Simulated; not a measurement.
Si (space group Ia-3, No. 206)

```xyz
8
Lattice="-3.3293 3.3293 3.3293 3.3293 -3.3293 3.3293 3.3293 3.3293 -3.3293" Properties=species:S:1:pos:R:3 pbc="T T T"
Si     0.6757     0.6757     0.6757
Si    -0.6757     2.6536     0.6757
Si     0.6757    -0.6757     2.6536
Si     2.6536     0.6757    -0.6757
Si     2.6536     2.6536     2.6536
Si     0.6757     4.0050    -0.6757
Si    -0.6757     0.6757     4.0050
Si     4.0050    -0.6757     0.6757
```

Method: PBE (PAW; 420 eV plane waves; no SOC). Settings: 10×10×10 k-points, 0.05 eV Fermi–Dirac smearing.

| Item | Result |
|---|---|
| Volume per atom | 18.45 Å³ |
| Density | 2.53 g/cm³ |
| Band gap | zero |
| Total energy | -635.653 eV/atom (σ→0; compares only within this code and set-up) |

Stability against distortions was not tested. This is not the structure that Si has at room temperature and ambient pressure. The zero or small gap of Si can change with the level of theory.
